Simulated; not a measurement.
**What strain tensor (xx, yy, zz, yz, xz, xy) = (+1.63, +1.73, +1.46, −0.68, +0.41, −0.89) % does to MgS**

Take MgS in the rock salt structure (space group Fm-3m, No. 225; a = 5.230 Å) as the base. Axes: x, y, z lie along the cube axes.

Modification: the symmetric strain tensor [0.0163 -0.0089 0.0040; -0.0089 0.0173 -0.0068; 0.0040 -0.0068 0.0146], atoms relaxed at fixed cell.

Computed with PBE (PAW, no SOC). Settings: 11×11×11 k-points, 0.05 eV Fermi–Dirac smearing.

| quantity | base | changed | shift |
|---|---|---|---|
| space group | Fm-3m (No. 225) | P-1 (No. 2) | – |
| shortest interatomic distance | 2.615 Å | 2.653 Å | +0.038 Å |
| energy relative to the base (free energy F) | 0 meV/atom | +11 meV/atom | +11 meV/atom |
| pressure (mean of the normal stresses, compression positive) | 0.0 kbar | -32.0 kbar | -32.0 kbar |
| band gap | 2.76 eV | 2.55 eV | -0.203 eV |
| gap character | – | indirect, Γ → V | – |
| smallest direct gap | 3.60 eV | 3.16 eV | -0.449 eV |
| valence-band top at Γ (three highest levels, from the VBM) | 0.00, 0.00, 0.00 eV | 0.00, -0.05, -0.20 eV | – |
| valley order (the lowest conduction-band minima on the path, energy above the VBM, named in the base's zone) | X along ⟨100⟩ 2.76 eV; Γ 3.60 eV | X along [001] 2.55 eV; X along [100] 2.57 eV; X along [010] 2.57 eV; Γ 3.16 eV | – |
| stress (xx, yy, zz, yz, xz, xy; compression positive) | – | (-3.21, -3.27, -3.10, 0.69, -0.43, 0.90) GPa | – |

Cost of the whole job for the changed cell (relaxation, final SCF and bands): about 50 core-seconds (a rough figure).

No phonon test of stability was made. Labels are those of the standard path for the cell's own space group.
